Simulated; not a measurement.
# MgTe under load (space group P6_3mc): band-edge transport data

Given:

```
MgTe
1.0
    4.65698     0.00000     0.00000
   -2.32849     4.03307     0.00000
    0.00000     0.00000     6.94378
Mg Te
2 2
Direct
  0.33333   0.66667   0.98592
  0.66667   0.33333   0.48592
  0.33333   0.66667   0.38408
  0.66667   0.33333   0.88408
```

These are PBEsol with spin-orbit coupling, rigid bands (plane waves, PAW) values and carry that method's errors. Condition of this run: uniaxial stress zz = 2 GPa (compression positive) (the target of the relaxation). How the cell was made: cell and atoms relaxed with PBEsol, then loaded as said.

The band gap is 1.92 eV and the electron conductivity mass (300 K, dilute) comes out as 0.22 (x), 0.22 (y), 0.68 (z) mₑ. The hole conductivity mass (300 K, dilute) is 1.02 (x), 1.02 (y), 0.21 (z) mₑ, the effective density of states N_c (300 K) comes out as 5.5e18 cm⁻³ and the effective density of states N_v (300 K) is 1.0e19 cm⁻³. The density-of-states mass, electrons is 0.36 mₑ and the density-of-states mass, holes is 0.55 mₑ. The Seebeck coefficient, n-type 1e19 cm⁻³, 300 K is -193 μV/K and the Seebeck coefficient, p-type 1e19 cm⁻³, 300 K is 223 μV/K. The best p-type power factor at 300 K for τ = 10 fs (best axis; densities from 1e16 to 1e21 cm⁻³ tried, whether or not they can be reached) is 6.7 μW/(cm·K²) at 3e19 cm⁻³.

Rigid bands; masses and Seebeck coefficients take one relaxation time τ for all states and one kind of carrier; polarons and phonon drag are left out.
